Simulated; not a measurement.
**CaVO3 under a change: biaxial strain −0.28 %, plane normal [001], relaxed out of plane**

Start from CaVO3 in the cubic perovskite structure (space group Pm-3m, No. 221; a = 3.754 Å; a cell from a computed database, its experimental status unchecked). Axes: x, y, z lie along the cube axes.

Now apply this change: compressive biaxial strain of 0.28 % in the plane normal to [001], as in epitaxy on a mismatched substrate; the out-of-plane cell vector and the atoms relax.

The values are results of PBEsol, scalar-relativistic without spin-orbit coupling, not measurements. k-mesh 12×12×12 (Γ-centred); smearing 0.05 eV (Fermi–Dirac).

Volume per atom: 10.54 Å³ (base 10.58 Å³)
Space group: P4/mmm (No. 123) (base Pm-3m (No. 221))
Energy relative to the base (free energy F): +0.2 meV/atom
Pressure (mean of the normal stresses, compression positive): 0.8 GPa (base 0.0 GPa)
Band gap: zero (base zero)
Out-of-plane strain: +0.17 % (rough)
Mean in-plane stress (compression positive): +1.2 GPa (rough)

Without a gap, meshes like the base's 12×12×12 leave anisotropic stresses uncertain by several tenths of a GPa, and small strain energies with them. Stability against distortions was not tested. Starting moments died away, wholly or in part, for the base; another magnetic solution may exist. No Hubbard U is applied, and correlation can decide whether such a compound is a metal. The final runs are not spin-polarised. An odd electron count without spin: CaVO3. Many cubic perovskites are stable only at high temperature; tilts and polar distortions were not tested.
